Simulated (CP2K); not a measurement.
A self-consistent single point of KLaS₂ (R-3m, 4 atoms in the cell) with CP2K.

Method: PBEsol, GPW, DZVP-MOLOPT-SR-GTH basis, GTH-PBE potentials (GTH_POTENTIALS) (CP2K).

The change in words: lattice scaled by 1.015; CUTOFF: 500 Ry → 300 Ry. Reference geometry:
```xyz
4
Lattice="7.7133 0.0000 0.0000 6.5341 4.0988 0.0000 6.5341 1.8798 3.6424" Properties=species:S:1:pos:R:3 pbc="T T T"
S      4.9290     1.4180     0.8639
S     15.8525     4.5606     2.7785
La    10.3907     2.9893     1.8212
K      0.0000     0.0000     0.0000
```

Reference input (self-consistent single point, DFT PBEsol, GPW, DZVP-MOLOPT-SR-GTH basis, GTH-PBE potentials (GTH_POTENTIALS)): CUTOFF = 500 Ry; REL_CUTOFF = 60 Ry; SMEAR/METHOD = MARZARI_VANDERBILT; SIGMA = 0.1 eV; KPOINTS/SCHEME = MONKHORST-PACK 4 4 4; GAMMA_CENTERED = T; XC_FUNCTIONAL = PBE:PBESOL; S/BASIS_SET = DZVP-MOLOPT-SR-GTH-q6; S/POTENTIAL = GTH-PBE-q6; La/BASIS_SET = DZVP-MOLOPT-SR-GTH-q11; La/POTENTIAL = GTH-PBE-q11; K/BASIS_SET = DZVP-MOLOPT-SR-GTH-q9. This run's input differs from it in these lines:

```diff
@@ -17,3 +17,3 @@
     &MGRID
-      CUTOFF 500
+      CUTOFF 300
       REL_CUTOFF 60
@@ -67,5 +67,5 @@
     &CELL
-      A 7.71329500 0.00000000 0.00000000
-      B 6.53409200 4.09884800 0.00000000
-      C 6.53409300 1.87980100 3.64237700
+      A 7.82899500 0.00000000 0.00000000
+      B 6.63210400 4.16033100 0.00000000
+      C 6.63210400 1.90799800 3.69701200
       PERIODIC XYZ
```

The program printed (abridged):

```
 SCF WAVEFUNCTION OPTIMIZATION

  Step     Update method      Time    Convergence         Total energy    Change
     1 NoMix/Diag. 0.30E+00      -     2.20560922       -80.5636382841 -8.06E+01
     2 Broy./Diag. 0.30E+00      -     0.06705250       -79.9747912338  5.89E-01
     3 Broy./Diag. 0.30E+00      -     0.04670403       -80.2924166806 -3.18E-01
     4 Broy./Diag. 0.30E+00      -     0.01210498       -80.4446936114 -1.52E-01
     5 Broy./Diag. 0.30E+00      -     0.00299547       -80.4555587315 -1.09E-02
     6 Broy./Diag. 0.30E+00      -     0.00150596       -80.4552970351  2.62E-04
   [... 2 lines left out ...]
     9 Broy./Diag. 0.30E+00      -     0.00010254       -80.4491230407 -3.28E-04
    10 Broy./Diag. 0.30E+00      -     0.00000589       -80.4493463543 -2.23E-04
    11 Broy./Diag. 0.30E+00      -     0.00001367       -80.4492886576  5.77E-05
    12 Broy./Diag. 0.30E+00      -     0.00000045       -80.4492652974  2.34E-05
  *** SCF run converged in    12 steps ***

  Overlap energy of the core charge distribution:               0.00000000000002
  Self energy of the core charge distribution:               -169.28418063495923
  Core Hamiltonian energy:                                     36.75455318317950
  Hartree energy:                                              65.15009044080011
  Exchange-correlation energy:                                -13.06972828638340
  Smearing free energy correction:                             -0.00000000000000
  Fermi energy:                                                 0.17870538731524

  Total energy:                                               -80.44926529736300

 ENERGY| Total FORCE_EVAL ( QS ) energy [hartree]            -80.449268554011667

 FORCES| Atomic forces [hartree/bohr]
   [... lines left out ...]

 STRESS| Analytical stress tensor [bar]
 STRESS|                        x                   y                   z
 STRESS|      x       -2.47343927294E+04   6.99900364574E+02   4.26396998320E+02
 STRESS|      y        6.99900364574E+02  -2.69657386962E+04   1.22665847830E+02
 STRESS|      z        4.26396998320E+02   1.22665847830E+02  -2.70923658172E+04
 STRESS| 1/3 Trace                                            -2.62641657476E+04
```

The run converged in 12 iterations. Against the reference run the free energy goes up by 13.5 meV/atom, the pressure goes from -0.58 to -2.63 GPa, the largest force goes from 0.107 to 0.321 eV/Å and the gap on the mesh goes from 2.343 to 2.371 eV.

The starting cell comes from a database of published, mostly measured structures (it also holds non-ambient and calculated ones), without a prior relaxation at this level. For this run, on top of that: lattice scaled by 1.015. Values carry the incompleteness of an atom-centred basis. The potentials were made for another functional than the one used.

Cost on one core of a shared machine: roughly 80 s.
